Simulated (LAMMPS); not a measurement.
Molecular dynamics of CeO2 (fluorite) with 16 % of Ce sites Gd, with oxygen vacancies for neutrality, 748 atoms, at 1200 K and 0 GPa, heated as the crystal.

Model: classical MD, Buckingham potential of Lewis and Catlow, J. Phys. C 18, 1149 (1985), first set, used with rigid ions (no shells), PPPM sums, short-range terms cut at 10 Å, modified for these runs by an r^-4 repulsive force inside the short-range force's maximum; code LAMMPS.

| frequency (THz) | spectral density (1/THz), total | spectral density (1/THz), Ce | spectral density (1/THz), Gd | spectral density (1/THz), O |
|---|---|---|---|---|
| 0.1450 | 0.0008 | 0.0001 | 0.0000 | 0.0006 |
| 0.7260 | 0.0027 | 0.0008 | 0.0002 | 0.0018 |
| 1.306 | 0.0124 | 0.0063 | 0.0012 | 0.0048 |
| 1.887 | 0.0216 | 0.0108 | 0.0029 | 0.0080 |
| 2.468 | 0.0432 | 0.0228 | 0.0075 | 0.0129 |
| 3.048 | 0.0732 | 0.0402 | 0.0145 | 0.0186 |
| 3.628 | 0.0921 | 0.0553 | 0.0157 | 0.0212 |
| 4.209 | 0.0942 | 0.0583 | 0.0121 | 0.0238 |
| 4.790 | 0.0844 | 0.0502 | 0.0079 | 0.0263 |
| 5.370 | 0.0805 | 0.0444 | 0.0058 | 0.0302 |
| 5.951 | 0.0827 | 0.0434 | 0.0042 | 0.0351 |
| 6.531 | 0.0756 | 0.0364 | 0.0027 | 0.0365 |
| 7.112 | 0.0644 | 0.0273 | 0.0018 | 0.0354 |
| 7.692 | 0.0554 | 0.0198 | 0.0013 | 0.0344 |
| 8.273 | 0.0487 | 0.0141 | 0.0009 | 0.0337 |
| 8.854 | 0.0461 | 0.0108 | 0.0008 | 0.0345 |
| 9.434 | 0.0422 | 0.0084 | 0.0006 | 0.0331 |
| 10.01 | 0.0412 | 0.0068 | 0.0005 | 0.0339 |
| 10.59 | 0.0401 | 0.0054 | 0.0004 | 0.0343 |
| 11.18 | 0.0373 | 0.0038 | 0.0003 | 0.0331 |
| 11.76 | 0.0348 | 0.0028 | 0.0002 | 0.0318 |
| 12.34 | 0.0345 | 0.0021 | 0.0002 | 0.0322 |
| 12.92 | 0.0355 | 0.0018 | 0.0002 | 0.0336 |
| 13.50 | 0.0372 | 0.0016 | 0.0001 | 0.0355 |
| 14.08 | 0.0354 | 0.0012 | 0.0001 | 0.0341 |
| 14.66 | 0.0329 | 0.0010 | 0.0001 | 0.0319 |
| 15.24 | 0.0307 | 0.0008 | 0.0001 | 0.0298 |
| 15.82 | 0.0299 | 0.0007 | 0.0001 | 0.0291 |
| 16.40 | 0.0297 | 0.0006 | 0.0001 | 0.0291 |
| 16.98 | 0.0274 | 0.0005 | 0.0000 | 0.0268 |
| 17.56 | 0.0267 | 0.0005 | 0.0000 | 0.0262 |
| 18.14 | 0.0249 | 0.0005 | 0.0000 | 0.0244 |
| 18.72 | 0.0264 | 0.0006 | 0.0001 | 0.0258 |
| 19.30 | 0.0257 | 0.0007 | 0.0001 | 0.0250 |
| 19.88 | 0.0235 | 0.0007 | 0.0001 | 0.0227 |
| 20.46 | 0.0271 | 0.0011 | 0.0001 | 0.0258 |
| 21.05 | 0.0291 | 0.0013 | 0.0001 | 0.0276 |
| 21.63 | 0.0246 | 0.0013 | 0.0001 | 0.0232 |
| 22.21 | 0.0237 | 0.0013 | 0.0001 | 0.0223 |
| 22.79 | 0.0239 | 0.0012 | 0.0001 | 0.0227 |
| 23.37 | 0.0263 | 0.0014 | 0.0001 | 0.0248 |
| 23.95 | 0.0232 | 0.0016 | 0.0001 | 0.0215 |
| 24.53 | 0.0200 | 0.0017 | 0.0001 | 0.0182 |
| 25.11 | 0.0122 | 0.0012 | 0.0001 | 0.0109 |
| 25.69 | 0.0087 | 0.0010 | 0.0001 | 0.0077 |
| 26.27 | 0.0039 | 0.0004 | 0.0000 | 0.0035 |
| 26.85 | 0.0016 | 0.0001 | 0.0000 | 0.0014 |
| 27.43 | 0.0009 | 0.0001 | 0.0000 | 0.0009 |
| 28.01 | 0.0007 | 0.0000 | 0.0000 | 0.0006 |
| 28.59 | 0.0005 | 0.0000 | 0.0000 | 0.0005 |

Read from the full data:
- state found: crystal with mobile oxygen: Ce and Gd stay on their sites, while about 45 % of the oxygen ions move away from theirs during the run
- mean frequency of the velocity spectrum: 10.8 THz

Caution: the potential ionic pair potential lewis1985a is fitted to static crystal properties with a polarisable anion, which is rigid here. Caution: the random arrangement on this lattice is imposed, and need not be a phase that exists in equilibrium.
